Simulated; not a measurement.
Cell of InS on InS on InS (facing S atop S, which symmetry holds and which is mostly a maximum against sliding; InS a predicted or substrate-bound sheet, here free), atoms relaxed in a fixed cell:

```
CELL_PARAMETERS angstrom
      3.87341     0.00000     0.00000
     -1.93670     3.35447     0.00000
      0.00000     0.00000    39.80000
ATOMIC_POSITIONS crystal
  S  0.66667 0.33333 0.21360
  In 0.33333 0.66667 0.24362
  In 0.33333 0.66667 0.31392
  S  0.66667 0.33333 0.34390
  S  0.66667 0.33333 0.43489
  In 0.33333 0.66667 0.46485
  In 0.33333 0.66667 0.53514
  S  0.66667 0.33333 0.56511
  S  0.66667 0.33333 0.65610
  In 0.33333 0.66667 0.68608
  In 0.33333 0.66667 0.75639
  S  0.66667 0.33333 0.78640
```

Computed with PBE+D3(BJ) (plane waves to 420 eV, PAW). Scalar-relativistic, without spin–orbit coupling. Its k-point mesh 9×9×1, Fermi–Dirac width 0.01 eV. A dipole correction is on.

Give the plane-averaged electrostatic potential energy of an electron along the normal (the smooth PAW potential), about its mean over the cell, from 5 Å under the lowest atom to 5 Å over the highest.

(z (Å), V (eV)): (3.538, 5.12); (4.127, 5.12); (4.717, 5.12); (5.159, 5.12); (5.749, 5.11); (6.339, 5.08); (6.928, 4.84); (7.370, 4.02); (7.960, -1.24); (8.550, -5.87); (9.139, -8.20); (9.581, -8.56); (10.171, -5.65); (10.761, 0.86); (11.350, 1.24); (11.793, -2.87); (12.382, -8.24); (12.972, -8.28); (13.561, -6.27); (14.004, -3.76); (14.593, 2.84); (15.183, 4.63); (15.773, 4.67); (16.362, 3.10); (16.804, -1.77); (17.394, -6.09); (17.984, -8.27); (18.573, -8.36); (19.016, -5.22); (19.605, 1.06); (20.195, 1.06); (20.784, -5.22); (21.227, -8.36); (21.816, -8.27); (22.406, -6.09); (22.996, -1.77); (23.438, 3.10); (24.027, 4.67); (24.617, 4.63); (25.207, 2.84); (25.796, -3.76); (26.239, -6.27); (26.828, -8.27); (27.418, -8.24); (28.007, -2.87); (28.450, 1.25); (29.039, 0.86); (29.629, -5.65); (30.219, -8.56); (30.661, -8.20); (31.250, -5.87); (31.840, -1.24); (32.430, 4.03); (32.872, 4.84); (33.461, 5.08); (34.051, 5.12); (34.641, 5.12); (35.083, 5.12); (35.673, 5.12); (36.262, 5.12)
